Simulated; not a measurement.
**Energy of SnS2 in a hypothetical CdCl2-type stacking (space group No. 166) less that of 1T (CdI2-type) SnS2, by level of theory**

No measured value is used here.

```json
[
 {"level (code)": "PBE", "value (meV/atom)": "0"},
 {"level (code)": "PBEsol", "value (meV/atom)": "2"},
 {"level (code)": "PBE-D3(BJ)", "value (meV/atom)": "5"}
]
```

Each level is taken at its own relaxed cell. In the CdCl2-type stacking the layers lie 7.0 Å apart under PBE, 6.2 Å under PBEsol and 5.9 Å under PBE-D3(BJ). PBE lacks dispersion and barely binds the layers, so its near-zero difference says little about the stacking preference at the true spacing. The program's density-functional and Hartree–Fock values are scalar-relativistic unless marked +SOC, with PAW data made under PBE.

The program is a first-principles code.
